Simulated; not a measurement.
Band offset of MgTe/CdTe (001) on InSb by the potential line-up, from a (001) superlattice of 12 double layers of MgTe and 4 of CdTe (both in the zinc blende type), in-plane lattice that of InSb; the cell holds Mg12Te16Cd4 (MgTe held in this type, which need not be the stable form). Offsets are the edge of CdTe less that of MgTe.

Levels used, each named beside its values: PBE (plane waves to 420 eV, PAW); HSE06 (plane waves to 420 eV, PAW). Geometries and values that name no level are of the first. Spin–orbit coupling is left out; with elements this heavy it can move edges by tenths of an eV. Its k-point mesh 5×5×1, Fermi–Dirac width 0.01 eV. HSE06 ran on meshes of its own (4×4×3); its edges and gaps are taken over the mesh and over extra points off it, mostly where PBE has its edges.

```csv
quantity (eV),MgTe,CdTe
valence edge over the bulk's mean potential (HSE06),-0.932,-0.652
conduction edge over the same (HSE06),2.086,0.743
```

In the superlattice the mean electrostatic potential energy in CdTe lies +0.258 eV against that in MgTe (PBE).

Question: Work out the offsets and the type of alignment.

Answer: Valence: -0.652 − (-0.932) + (+0.258) = +0.54 eV. Conduction: 0.743 − (2.086) + (+0.258) = -1.08 eV. The junction is type I (straddling).
